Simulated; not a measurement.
AlN (wurtzite), pyramidal II {11-22} plane, cut in the gap of 1.01 Å between AlAl and NN layers, slip along 1/3<11-23>. One fault in a tilted periodic cell of 24 layers (15.935 Å high, held); atoms relax along the normal alone, which with the held height raises the peaks somewhat. Slip vector 5.915 Å long. k-points: Γ-centred 5×5×2 mesh; occupations: Fermi-Dirac, 0.050 eV; spin polarisation not allowed. Spin-orbit coupling is left out.

### Question
What shape of the fault-energy line (peak, inner minima, steepest slope) does PBE run with an electronic-structure code give?

### Answer

* **highest fault energy on the line**: 3870 mJ/m² at 0.28 of the slip
* **first maximum (unstable fault energy)**: 3870 mJ/m² at 0.28
* **inner minima (faults that can rest on this line)**: 1360 mJ/m² at 0.56
* **steepest rise (ideal shear stress of rigid slip, from neighbouring points)**: 41 GPa
* **pressure of the held cell at the peak**: 6.75 GPa
(fraction of slip, γ (mJ/m²)): (0.000, 0); (0.056, 703); (0.111, 2052); (0.167, 3138); (0.222, 3730); (0.278, 3865); (0.333, 3632); (0.389, 3131); (0.444, 2445); (0.500, 1698); (0.556, 1361); (0.611, 1823); (0.667, 2511); (0.722, 2890); (0.778, 2804); (0.833, 2302); (0.889, 1503); (0.944, 561)
